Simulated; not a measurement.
**MgS: response to strain**

The reference is MgS in the rock salt structure (space group Fm-3m, No. 225; a = 5.2297 Å). Axes: x, y, z lie along the cube axes.

Strains are applied to the cell and any free atomic positions relax.

The values are results of an electronic-structure code, PBE, PAW, cutoff 420 eV, without spin-orbit coupling, not measurements.

| variant | electron mass | gap character | band gap |
|---|---|---|---|
| base | 0.52 mₑ along k, 0.29 mₑ across (at X) | – | 2.76 eV |
| uniaxial strain ε_zz = −3.00 % | 0.50 mₑ along k, 0.30 mₑ across (at X) | indirect, Γ → M | ? |
| uniaxial strain ε_zz = −2.50 % | 0.50 mₑ along k, 0.30 mₑ across (at X) | indirect, Γ → M | 2.69 eV |
| uniaxial strain ε_zz = −2.00 % | 0.51 mₑ along k, 0.30 mₑ across (at X) | indirect, Γ → M | ? |
| uniaxial strain ε_zz = −1.50 % | 0.51 mₑ along k, 0.30 mₑ across (at X) | indirect, Γ → M | 2.72 eV |
| uniaxial strain ε_zz = −1.00 % | 0.51 mₑ along k, 0.30 mₑ across (at X) | indirect, Γ → M | 2.73 eV |
| uniaxial strain ε_zz = +1.00 % | 0.52 mₑ along k, 0.29 mₑ across (at X) | indirect, Γ → X | 2.69 eV |
| uniaxial strain ε_zz = +2.00 % | 0.51 mₑ along k, 0.30 mₑ across (at X) | indirect, Γ → X | 2.63 eV |
| uniaxial strain ε_zz = +2.50 % | 0.51 mₑ along k, 0.30 mₑ across (at X) | indirect, Γ → X | 2.60 eV |
| uniaxial strain ε_zz = +3.00 % | 0.50 mₑ along k, 0.30 mₑ across (at X) | indirect, Γ → X | 2.57 eV |

### Question
What belongs in the blanks?

### Answer

- uniaxial strain ε_zz = −3.00 %, band gap: 2.68 eV
- uniaxial strain ε_zz = −2.00 %, band gap: 2.71 eV

Masses are band curvatures over ±0.01 Å⁻¹ around the edge. Along k means along the line from Γ to the band edge. No phonon test of stability was made. Labels are those of the standard path for the cell's own space group.
